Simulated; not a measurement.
The parent structure is TaC in the rock salt structure (space group Fm-3m, No. 225; relaxed with 0.1 eV smearing).

```yaml
crystal:
  lattice:
    - [0.00000, 2.23115, 2.23115]
    - [2.23115, 0.00000, 2.23115]
    - [2.23115, 2.23115, 0.00000]
  atoms:
    - { symbol: C, position: [0.00000, 0.00000, 0.00000] }
    - { symbol: Ta, position: [0.50000, 0.50000, 0.50000] }
```

Cartesian axes are those of the cell as printed.

Computed with an electronic-structure code, r2SCAN, PAW, cutoff 500 eV, no SOC.

One change was made to it. Results:

The stress (xx, yy, zz, yz, xz, xy; compression positive) amounts to (0.0, 0.0, 0.0, 0.0, 0.0, 2.4) GPa; the band gap is still zero; the energy goes up by 1.0 meV/atom; the space group changes from Fm-3m (No. 225) to Immm (No. 71).

**Question.** Which of these changes matches the shifts?
A) isotropic strain +1.74 %
B) tensor shear ε_xy = −0.62 %
C) biaxial strain −4.02 %, plane normal [110]

**Answer.** B, tensor shear ε_xy = −0.62 %. For comparison, the energy relative to the base in the other runs: biaxial strain −4.02 %, plane normal [110] (cell relaxed along the normal) gives +87 meV/atom; isotropic strain +1.74 % gives +30 meV/atom.

Each relaxation kept the symmetry of its starting cell; stability was not tested.
